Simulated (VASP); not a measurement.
## CaF2: band gap against strain

CaF2 (fluorite, Fm-3m, 13.987 Å³/atom and stress up to 0.12 GPa in the relaxed cell, cube axes along x, y and z) under an equal strain ε along x and y, with z held. PBE in VASP (plane waves, PAW), 600 eV, 10×10×10 Γ-centred mesh, Gaussian smearing 0.05 eV; ions are relaxed, or left where forces stay under 0.02 eV/Å, within the symmetry of each cell. Gaps are the smallest on the run's k-mesh, which can miss an edge that lies off it, without spin-orbit coupling; in all rows the valence edge lies at about 1.2 Å⁻¹ from Γ and the conduction edge at Γ.

Here s stands for strain and Eg for gap.

```
strain (%)  gap (eV)
----------  --------
-3.00              ?
-1.50           7.25
-1.00           7.20
-0.50           7.15
0.00            7.11
```

Taking a straight line for Eg over the 4 complete rows: Means: s -0.75000, Eg 7.178. About the means, the sum of products is -0.11750 and the sum of squares of s is 1.2500; the slope is their ratio. Least squares gives Eg = 7.107 - 0.0940·s. Residuals (row less fit): 0.002, -0.001, -0.004, 0.003; standard error 0.004 (degrees of freedom: 2). Over these rows the gap moves by -9.4 ± 0.3 eV per unit strain.

Q: What does the fit predict for Eg at s = -3.00, and how far is the calculated value from it?

A: Eg = 7.107 - 0.0940 × (-3.0) = 7.389 eV. The calculation gives 7.38 eV, 0.009 eV below the prediction (3.3 % of the range of Eg in the table). The row lies outside the fitted rows, so this is an extrapolation. The scatter of the fitted rows lies at the last printed digit.

Rows are the converged runs of the series near zero and its far end, less any whose ions stayed unrelaxed beside relaxed ones; series whose fitted rows scatter by over a few per cent of the range, as at a crossing or softening among them, aren't shown in this form. Most that stay on the fit to the last digits aren't either.
